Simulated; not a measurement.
Step 3 of the relaxation of Mn on the Si site in 4H silicon carbide, charge 0: positions (Å) and forces (eV/Å). The numbers are results of PBE, PAW (plane waves to 420 eV), not measurements. 2×2×2 shifted k-points, spin-polarised from a moment of 3 μB. The relaxation began from the geometry relaxed at the charge before, with small random moves. Other starts of this defect can end lower.

```
96
Lattice="9.2823 0.0000 0.0000 0.0000 10.7183 0.0000 0.0000 0.0000 10.1293" Properties=species:S:1:pos:R:3:forces:R:3 pbc="T T T"
Mn    -0.0894    -0.0016     4.9920   -0.6614    0.1312   -0.1775
Si    -0.0062    -0.0076    10.1176   -0.0498    0.0209    0.0557
Si     0.0325     1.7985     2.5244    0.0195   -0.0320    0.0047
Si     0.0122     3.5669     7.5977    0.0025   -0.0834   -0.1065
Si     1.5457     0.8931     7.5617   -0.0777   -0.1058    0.0296
Si     1.6144     2.7073     5.0702    0.2272    0.3465    0.1038
Si     1.5566     2.6773    10.1152   -0.0335   -0.0193   -0.0258
Si     1.5581     4.4706     2.5337   -0.0173   -0.0045   -0.0006
C     -0.0164     0.0011     1.9042   -0.1082   -0.0316    0.1081
C      0.0129    -0.0364     6.8933   -0.4671    0.3791    1.2550
C      0.1543     1.8518     4.4198   -1.6827   -0.1356   -0.2601
C      0.0062     3.5693     9.4981    0.0370    0.0189    0.0405
C      1.5360     0.8870     9.4786    0.0221    0.0417    0.1230
C      1.5683     2.6835     1.8802    0.0179    0.0738    0.0151
C      1.5662     2.6784     6.9590   -0.0207    0.1926    0.1045
C      1.5732     4.4924     4.4386   -0.0457   -0.0976   -0.0210
Si     0.0112     5.3533     5.0656    0.0458    0.0649   -0.0487
Si     0.0051     5.3551    10.1325   -0.0570   -0.0112   -0.0053
Si    -0.0076     7.1470     2.5366   -0.0388   -0.0049    0.0331
Si    -0.0203     8.9077     7.5724    0.0907    0.1208    0.0878
Si     1.5465     6.2492     7.5996    0.0085    0.0637   -0.0702
Si     1.5073     8.0772     5.0764    0.1141    0.1317   -0.1053
Si     1.5403     8.0407    10.1332    0.0136    0.0717   -0.0061
Si     1.5381     9.8514     2.5413   -0.0383    0.0173    0.1859
C      0.0066     5.3594     1.9003    0.0167   -0.0199    0.0118
C      0.0031     5.3500     6.9634    0.0101    0.0272    0.0298
C     -0.0121     7.1464     4.4423   -0.0989   -0.0383   -0.0087
C     -0.0059     8.9283     9.4910   -0.0273   -0.0101   -0.0059
C      1.5473     6.2540     9.5047    0.0245   -0.0102    0.0339
C      1.5380     8.0557     1.9144   -0.0149   -0.0368   -0.0528
C      1.5362     8.0393     6.9627    0.0710   -0.1309    0.1088
C      1.5299     9.9454     4.4842    0.8716   -1.6640   -0.9576
Si     3.0909     0.0543     5.0809    0.0009   -0.2344   -0.0426
Si     3.0856     0.0023    10.1233   -0.0098   -0.0209   -0.0154
Si     3.1098     1.7962     2.5280    0.0138   -0.0396    0.0518
Si     3.1077     3.5763     7.5985   -0.0196   -0.0267   -0.0298
Si     4.6346     0.8971     7.6046    0.0327   -0.0719    0.0091
Si     4.6734     2.6846     5.0664   -0.0565    0.0259   -0.0287
Si     4.6480     2.6784    10.1290    0.0262   -0.0134   -0.0092
Si     4.6453     4.4642     2.5316    0.0224    0.0121    0.0436
C      3.0838     0.0099     1.8967    0.0356   -0.0109   -0.0462
C      3.0918     0.0082     6.9643    0.1603   -0.0881    0.1359
C      3.1328     1.8097     4.4349    0.1775    0.0761   -0.0904
C      3.1034     3.5737     9.4985    0.0123    0.0393    0.0247
C      4.6367     0.8926     9.5033   -0.0163    0.0217    0.0373
C      4.6576     2.6785     1.8952   -0.0217    0.0327    0.0221
C      4.6521     2.6782     6.9638    0.0162   -0.0006    0.0008
C      4.6412     4.4628     4.4373   -0.0092   -0.0123   -0.0035
Si     3.1004     5.3808     5.0667    0.0007    0.0690   -0.0396
Si     3.0966     5.3613    10.1301    0.0179   -0.0294    0.0255
Si     3.0851     7.1553     2.5375    0.0257    0.0055    0.0382
Si     3.0866     8.9306     7.5999   -0.0341    0.1104   -0.0900
Si     4.6420     6.2488     7.5996    0.0326    0.0139   -0.0239
Si     4.6210     8.0404     5.0664    0.0543    0.0349   -0.0465
Si     4.6357     8.0363    10.1325    0.0199    0.0074    0.0159
Si     4.6255     9.8272     2.5333    0.0185   -0.0110    0.0674
C      3.0993     5.3671     1.9005   -0.0044   -0.0198   -0.0275
C      3.0963     5.3629     6.9635    0.0098   -0.0276    0.0405
C      3.0662     7.1786     4.4409    0.0364   -0.1045    0.0012
C      3.0879     8.9318     9.5034    0.0134   -0.0155    0.0218
C      4.6437     6.2505     9.5036   -0.0007   -0.0063   -0.0139
C      4.6342     8.0394     1.9023   -0.0057   -0.0081   -0.0224
C      4.6317     8.0369     6.9651   -0.0019   -0.0453    0.0089
C      4.5911     9.8300     4.4382    0.1481    0.0379    0.0111
Si     6.1496    -0.0194     5.0780   -0.0635   -0.0475   -0.0403
Si     6.1833    -0.0060    10.1216    0.0252   -0.0029    0.0205
Si     6.2043     1.7790     2.5321   -0.0846   -0.0190   -0.0270
Si     6.1994     3.5638     7.5958    0.0333   -0.0473   -0.0198
Si     7.7285     0.8752     7.5723    0.1754   -0.0196   -0.0834
Si     7.7928     2.6504     5.0523   -0.0698    0.1196    0.1486
Si     7.7434     2.6730    10.1235    0.0212   -0.0391   -0.0569
Si     7.7439     4.4601     2.5326   -0.0262    0.0590   -0.0250
C      6.1747    -0.0060     1.8911    0.0989    0.0943    0.0498
C      6.1703    -0.0097     6.9747   -0.0035   -0.0008   -0.0884
C      6.2137     1.7746     4.4380    0.2430   -0.1028   -0.0219
C      6.1970     3.5653     9.4991   -0.0146    0.0129    0.0187
C      7.7366     0.8830     9.4851   -0.0309    0.0313    0.0506
C      7.7504     2.6758     1.8948    0.0203   -0.0585    0.0861
C      7.7506     2.6669     6.9572    0.0229    0.0011   -0.0500
C      7.7506     4.4496     4.4358   -0.0217    0.0330    0.0029
Si     6.1862     5.3315     5.0672   -0.0201    0.0092   -0.0443
Si     6.1896     5.3521    10.1293    0.0358   -0.0145    0.0296
Si     6.1774     7.1316     2.5357    0.0147    0.0437    0.0570
Si     6.1794     8.9194     7.6020   -0.0331    0.0398    0.0112
Si     7.7334     6.2308     7.6045   -0.0102    0.0084    0.0345
Si     7.6939     7.9818     5.0833   -0.0530   -0.3587    0.0285
Si     7.7307     8.0302    10.1228   -0.0253   -0.0072    0.0505
Si     7.7027     9.8013     2.5466   -0.0640   -0.1469    0.0671
C      6.1917     5.3506     1.8971    0.0003   -0.0178   -0.0150
C      6.1882     5.3452     6.9643   -0.0022    0.0057    0.0362
C      6.1495     7.0973     4.4403    0.0819    0.0206    0.0259
C      6.1820     8.9251     9.5037    0.0010    0.0021   -0.0223
C      7.7370     6.2411     9.5057    0.0092   -0.0138   -0.0327
C      7.7239     8.0227     1.8904    0.0867    0.0660    0.0175
C      7.7177     8.0084     6.9781   -0.0492    0.0002   -0.0910
C      7.5572     9.6684     4.4493    0.8520    1.3836   -0.6234
```

The cell's energy here lies 0.41 eV above the relaxed end, reached after 6 steps.
